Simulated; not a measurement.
## Competing hops of interstitial Li in InF3 (R-3c), charge state +1

Defect migration in InF3 (R-3c): interstitial Li, charge state +1. Level of theory: PBE, PAW (plane waves to 420 eV).

Settings: 96 host sites, the relaxed PBE lattice, the Γ point alone, smearing 0.01 eV, spin-restricted, no image-charge correction. Energies are static. The charge state is imposed; whether it is stable for some Fermi level was not computed. Sites that were not tried may lie lower.

Barriers: single points on a 2×2×2 k-point mesh shifted by half a step along c at the bands' geometries.

```csv
Route,Start site over the lowest site run (eV),Hop (Å),Forward barrier (eV),Backward barrier (eV),Neighbours at the start,Neighbours at the saddle,Saddle order,"Forward, on the band's own sampling (eV)"
Li moves alone to another site,0.00,1.37,0.06,0.06,"3 F at 2.10, 3 F at 2.22 Å",3 F at 1.98 Å,"not checked, on a symmetry element",0.06
Li moves alone to another site,0.00,3.39,0.35,0.35,"3 F at 2.10, 3 F at 2.22 Å","2 F at 1.83, 2 F at 1.96 Å","not checked, on a symmetry element",0.35
```

Paths come from climbing-image nudged elastic band runs. Of the routes that converged and passed our checks, the lowest saddle point lies 0.056 eV above the lowest of the sites run (Li moves alone to another site); other sites, such as split forms, and other routes may lie lower. Each site has only one hop of 1.37 Å, which takes Li back and forth within a pair of sites and can't carry it through the crystal by itself; of the hops in the table, long-range motion also needs the one of 3.39 Å, at 0.35 eV. A band can be held on a symmetry element, so unchecked saddle points there may be too high. A further band (a concerted move, in which Li travels most, 3.66 Å) gave 0.35 eV forward on its own sampling, 0.35 eV above the lowest site run, but the program raised a doubt about an end point of the band, so it is not taken as a result.
